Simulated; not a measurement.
Worked example: self-consistent single point of Te2Pt (P-3m1, 3 atoms in the cell) in the unnamed code.

Computed with LDA (PW92), PAW files made with PBE (plane waves; the unnamed code).

```
Te2Pt
1.0
    4.03564     0.00000     0.00000
   -2.01782     3.49497     0.00000
    0.00000     0.00000     5.46310
Te Pt
2 1
Direct
  0.66667   0.33333   0.75086
  0.33333   0.66667   0.24914
  0.00000   0.00000   0.00000
```

Reference input (self-consistent single point, DFT, PBE, plane waves, PAW files): kpoints.mp_grid.grid = 9 9 6; hamiltonian.xc = pbe; hamiltonian.pseudopotentials = {kind: paw} (the program's default PAW files); scf.occupations.method = fermi_dirac; scf.occupations.width = 0.1 eV. This run's input differs from it in these lines:

Unnamed-code input:
```diff
@@ -13,3 +13,3 @@
 hamiltonian:
-  xc: pbe
+  xc: lda
   pseudopotentials:
```

Output (repeated stretches shortened):

```
SCF iter   1: F=—  HF=-25903.146823 eV  |F-HF|=—  |Δ(HF+E_count)|=         —  Δρ=7.86e-2  dr2=6.38e0  ethr=3.10e-3  ⟨swp⟩=7.6  Hψ=8655  notcnv=0
all-band conjugate gradients solve this SCF's bands
preconditioner: auto → LDOS
SCF iter   2: F=—  HF=-25903.829984 eV  |F-HF|=—  |Δ(HF+E_count)|=   6.83e-1  Δρ=8.41e-2  dr2=8.54e0  ethr=3.10e-3  ⟨swp⟩=3.8  Hψ=5053  notcnv=0
   [... lines left out ...]
SCF iter   6: F=—  HF=-25902.020292 eV  |F-HF|=—  |Δ(HF+E_count)|=   1.23e-4  Δρ=1.88e-4  dr2=6.34e-5  ethr=1.30e-6  ⟨swp⟩=2.4  Hψ=2402  notcnv=0
SCF iter   7: F=—  HF=-25902.020291 eV  |F-HF|=—  |Δ(HF+E_count)|=   1.23e-6  Δρ=6.52e-5  dr2=6.61e-6  ethr=1.27e-7  ⟨swp⟩=2.0  Hψ=2275  notcnv=0
SCF iter   8: F=—  HF=-25902.020290 eV  |F-HF|=—  |Δ(HF+E_count)|=   9.50e-7  Δρ=1.86e-5  dr2=5.92e-7  ethr=1.32e-8  ⟨swp⟩=1.4  Hψ=1906  notcnv=0
SCF iter   9: F=-25902.020290 eV  HF=-25902.020290 eV  |F-HF|=6.44e-9  |Δ(HF+E_count)|=   8.80e-8  Δρ=2.60e-6  dr2=7.22e-9  ethr=2.00e-10  ⟨swp⟩=6.3  Hψ=7808  notcnv=0
SCF 1 converged in 9 iterations: F = -25902.020290 eV  dr2 = 7.22e-9
Free energy (F): -25902.020290 eV
Internal energy: -25901.980489 eV  (E = F + TS)
E sigma→0 (E₀):  -25902.000389 eV
Entropy (-TS):   -0.039802 eV (-13.267 meV/atom)
Fermi energy:    12.522256 eV
--- Forces (eV/Å), atoms counted from 1 ---
  atom   1  Te    -0.00000000     0.00000000     0.10542412
  atom   2  Te     0.00000000    -0.00000000    -0.10542412
  atom   3  Pt     0.00000000     0.00000000     0.00000000
--- Stress (GPa, compression-positive) ---
       -3.216538      -0.000000      -0.000000
       -0.000000      -3.216538       0.000000
       -0.000000       0.000000      -4.001876
  P = ⅓ Tr σ = -3.4783 GPa (-34.783 kbar)
  The stress holds the Pulay correction. Without it, at fixed plane waves, as pw.x and ABINIT print it: P = -3.5311 GPa
```

The run converged in 9 iterations. Against the reference run the pressure goes from 2.61 to -3.48 GPa and the largest force goes from 0.289 to 0.105 eV/Å.

The starting cell comes from a database of computed structures (which also holds hypothetical and non-ambient phases and stackings), without a prior relaxation at this level. Its lattice was rescaled by a random factor within 2.5 % of one. Spin-orbit coupling is off. Spin polarisation is off. With a pressure of about -3 GPa the cell is away from its equilibrium volume at this level. The unnamed code's pressure includes its estimate of the finite-basis (Pulay) stress.
